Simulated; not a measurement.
Related cells compared by their band gap.

Cell A: SnO2 (anatase, I4₁/amd), 6 atoms in the cell; this is a structure built by hand that this text hasn't matched to a measured one, k-point mesh 10×10×10 on the run's own vectors.
```
CELL_PARAMETERS angstrom
      0.00000    -3.99889     0.00000
      3.99889     0.00000     0.00000
     -1.99945     1.99945     5.10278
ATOMIC_POSITIONS crystal
  Sn 0.25000 0.75000 0.50000
  Sn 0.50000 0.50000 0.00000
  O  0.04637 0.54637 0.09274
  O  0.29637 0.29637 0.59274
  O  0.70363 0.70363 0.40726
  O  0.45363 0.95363 0.90726
```

Cell B: SnO2 (rutile, P4₂/mnm), 6 atoms in the cell, k-point mesh 10×8×8 on the run's own vectors.
```
CELL_PARAMETERS angstrom
      0.00000     0.00000     3.20051
      4.75981     0.00000     0.00000
      0.00000     4.75981     0.00000
ATOMIC_POSITIONS crystal
  Sn 0.00000 0.00000 0.00000
  Sn 0.50000 0.50000 0.50000
  O  0.00000 0.30590 0.30590
  O  0.50000 0.80590 0.19410
  O  0.50000 0.19410 0.80590
  O  0.00000 0.69410 0.69410
```

Plane-wave PAW calculations with the program, its default PAW set, cutoff 420 eV, 500 eV for r2SCAN. The structures are at rest with r2SCAN; other levels are single points on them. HSE06 runs on coarser k-point meshes, its gaps mended by the r2SCAN difference between the two meshes. Neutral cells; Fermi-Dirac smearing of at most 0.05 eV in the solids, energies taken to zero width. The lattices are those relaxed with r2SCAN, so at other levels the solids can be strained, which adds to the spread. The structures are the rest points that the relaxations reached, not proven lowest. The runs are scalar-relativistic, without spin-orbit coupling. A dispersion term ran beside these levels; it doesn't touch the electrons. Gaps are highest filled to lowest empty Kohn-Sham level on the run's k-point mesh, states of defects and surfaces included; edges off the mesh make the true gap smaller, and under 0.08 eV counts as none.

Problem. What does HSE06 give for the band gap of each cell (eV)?

Solution. 
```tsv
cell	HSE06
A	3.39
B	2.84
```

With HSE06 the value of A exceeds that of B by 0.55 eV.

Problem. Does the picture change with the functional?

Solution. 
```tsv
cell	r2SCAN
A	2.33 (indirect)
B	1.77 (direct)
```

With r2SCAN the value of A exceeds that of B by 0.56 eV.
